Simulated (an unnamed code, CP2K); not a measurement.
A CP2K input for a self-consistent single point of SrCd (Pm-3m, 2 atoms in the cell) (DFT PBEsol, GPW, DZVP-MOLOPT-SR-GTH basis, GTH-PBE potentials (GTH_POTENTIALS)):

```
&GLOBAL
  PROJECT run
  RUN_TYPE ENERGY_FORCE
  PRINT_LEVEL LOW
&END GLOBAL
&FORCE_EVAL
  METHOD Quickstep
  STRESS_TENSOR ANALYTICAL
  &DFT
    BASIS_SET_FILE_NAME BASIS_MOLOPT
    POTENTIAL_FILE_NAME GTH_POTENTIALS
    &QS
      METHOD GPW
      EPS_DEFAULT 1E-11
    &END QS
    &MGRID
      CUTOFF 500
      REL_CUTOFF 50
      NGRIDS 5
    &END MGRID
    &SCF
      SCF_GUESS ATOMIC
      EPS_SCF 1E-6
      MAX_SCF 100
      ADDED_MOS 5
      &DIAGONALIZATION
        ALGORITHM STANDARD
      &END DIAGONALIZATION
      &MIXING
        METHOD BROYDEN_MIXING
        ALPHA 0.2
        NBUFFER 8
        BETA 1
      &END MIXING
      &SMEAR ON
        METHOD FERMI_DIRAC
        ELECTRONIC_TEMPERATURE [K] 1160.45
      &END SMEAR
    &END SCF
    &KPOINTS
      SCHEME MONKHORST-PACK 11 11 11
    &END KPOINTS
    &XC
      &XC_FUNCTIONAL
        &PBE
          PARAMETRIZATION PBESOL
        &END PBE
      &END XC_FUNCTIONAL
    &END XC
    &PRINT
      &MO
        EIGENVALUES T
        OCCUPATION_NUMBERS T
        NDIGITS 8
        FILENAME mo
        &EACH
          QS_SCF 0
        &END EACH
        ADD_LAST NUMERIC
      &END MO
      &MULLIKEN OFF
      &END MULLIKEN
    &END PRINT
  &END DFT
  &SUBSYS
    &CELL
      A 3.98537000 0.00000000 0.00000000
      B 0.00000000 3.98537000 0.00000000
      C 0.00000000 0.00000000 3.98537000
      PERIODIC XYZ
    &END CELL
    &COORD
      SCALED
      Sr       0.50000000     0.50000000     0.50000000
      Cd       0.00000000     0.00000000     0.00000000
    &END COORD
    &KIND Sr
      BASIS_SET DZVP-MOLOPT-SR-GTH-q10
      POTENTIAL GTH-PBE-q10
    &END KIND
    &KIND Cd
      BASIS_SET DZVP-MOLOPT-SR-GTH-q12
      POTENTIAL GTH-PBE-q12
    &END KIND
  &END SUBSYS
  &PRINT
    &FORCES ON
    &END FORCES
    &STRESS_TENSOR ON
    &END STRESS_TENSOR
  &END PRINT
&END FORCE_EVAL
```

### Question
Give the unnamed-code input for the same structure, mesh, smearing and functional.

### Answer
This is the input that was run; spellings and numerical settings could be chosen otherwise.

Unnamed-code input:
```yaml
# SrCd
crystal:
  lattice:
    - [3.98537000, 0.00000000, 0.00000000]
    - [0.00000000, 3.98537000, 0.00000000]
    - [0.00000000, 0.00000000, 3.98537000]
  atoms:
    - { symbol: Sr, position: [0.50000000, 0.50000000, 0.50000000] }
    - { symbol: Cd, position: [0.00000000, 0.00000000, 0.00000000] }
kpoints:
  mp_grid: { grid: [11, 11, 11] }
hamiltonian:
  xc: pbesol
  pseudopotentials: { paw: { folder: ./paw }, kind: paw }
scf:
  occupations: { method: fermi_dirac, width: 0.1 }
output:
  forces: true
  eigenvalues: true
  stress: true
```

Basis settings and potentials, where a program has them, do not carry over. This input uses DFT, PBEsol, plane waves, PAW files made with PBE. Both were run: pressure 0.27 GPa in CP2K and -0.10 in the unnamed code. The unnamed code's pressure is the one without its finite-basis correction.

On CP2K: the starting cell comes from a database of computed structures (which also holds hypothetical and non-ambient phases and stackings), without a prior relaxation at this level. Its lattice was rescaled by a random factor within 2.5 % of one. For this run, on top of that: lattice scaled by 0.98. Values carry the incompleteness of an atom-centred basis. The potentials were made for another functional than the one used.

On the unnamed code: the starting cell comes from a database of computed structures (which also holds hypothetical and non-ambient phases and stackings), without a prior relaxation at this level. Its lattice was rescaled by a random factor within 2.5 % of one. For this run, on top of that: lattice scaled by 0.98.
